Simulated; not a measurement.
Base system: BaLiF₃ in the cubic perovskite structure (space group Pm-3m, No. 221; a = 3.958 Å; a cell from a computed database, its experimental status unchecked).

All numbers come from an electronic-structure code, PBEsol, PAW, cutoff 420 eV, without spin-orbit coupling.

For the base:

| Property | Value |
|---|---|
| Gap character | direct at Γ |
| Band gap | 6.62 eV |
| Width of the top valence band | 0.49 eV |
| Shortest interatomic distance | 1.979 Å |

One thing is altered: a hydrostatic pressure of 7.5 GPa.

What does the calculation give for the gap character, band gap, width of the top valence band and shortest interatomic distance after the change?

The gap character is still direct at Γ; the band gap rises by 0.09 eV to 6.71 eV; the width of the top valence band goes up by 0.12 eV (0.49 eV → 0.61 eV); the shortest interatomic distance falls by 0.0516 Å, from 1.979 Å to 1.928 Å.

Load acts through the strain it causes; cell and atoms are relaxed under it. No phonon test of stability was made. No other phases were tried under pressure. Many cubic perovskites are stable only at high temperature; tilts and polar distortions were not tested.
